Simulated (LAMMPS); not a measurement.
MD from the melt across the composition of Ag (fcc) with a share x of Ag sites Pt; each row has its own temperature.

Level of theory: classical MD, pair style eam, the elements' _u3.eam files (universal-3 set of Foiles, Baskes and Daw) (LAMMPS).

| x | volume | state | enthalpy | self-diffusion coefficient of Ag (not corrected for cell size) | T (K) |
|---|---|---|---|---|---|
| 0.25 | 18.668 ± 0.003 Å³/atom | liquid | -3.0778 ± 0.0003 eV/atom | (2.55 ± 0.06) × 10^-5 cm²/s | 1360 |
| 0.5 | 17.627 ± 0.003 Å³/atom | liquid | -3.7574 ± 0.0002 eV/atom | (2.67 ± 0.04) × 10^-5 cm²/s | 1560 |
| 0.75 | 16.920 ± 0.002 Å³/atom | liquid | -4.4204 ± 0.0005 eV/atom | (3.3 ± 0.1) × 10^-5 cm²/s | 1750 |

Caution: a run this short can hold a crystal over, or a liquid under, the potential's own melting point, which these runs don't give.

States go by the mean squared displacement: a species diffuses where it passes 1.5 Å², still rises and gives D over 1e-6 cm²/s; a crystal has left its structure where atoms lie 0.35 Å off their sites on average or a cubic box changes its shape by 3 %, or the axial ratios of another lie 8 % off the starting cell's, which the potential's own relaxation can also do.

Errors of D are the spread over four groups of atoms in one short run; a floor of about 5 %, a picked value, is safer.

Errors shown are sampling errors alone.
